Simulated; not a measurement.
Gap of rocksalt LiF (Fm-3m) by level, biaxial stress in the (001) plane

```
LiF
1.0
    0.00000     2.00394     2.00394
    2.00394     0.00000     2.00394
    2.00394     2.00394     0.00000
Li F
1 1
Cartesian
  0.00000   0.00000   0.00000
  2.00394   2.00394   2.00394
```

One set of cells (cell and atoms relaxed with PBEsol, then loaded; compression positive), bands by the program at 2 levels.

| Level | gap at -3.60 GPa (eV) | gap unloaded (eV) | gap at 3.60 GPa (eV) |
|---|---|---|---|
| PBE | 8.805 | 9.223 | 9.423 |
| r2SCAN | 9.764 | 10.202 | 10.412 |

Q: Do the levels agree better on the gap or on its shift under load?

A: Changes against zero load: PBE -0.418 and 0.200 eV; r2SCAN -0.438 and 0.210 eV. The unloaded gaps spread over 0.979 eV and the shifts over 0.020 eV, so the levels agree better on the shift. Adding the shifts of PBE to the unloaded gap of r2SCAN gives 9.784 and 10.402 eV, against 9.764 and 10.412 eV computed.

 Gaps are resolved to about 0.01 eV; the mean electron masses of the levels agree within half at each load. Every relaxation keeps the rocksalt phase, so a transition, a distortion that breaks the symmetry or fracture can't show.
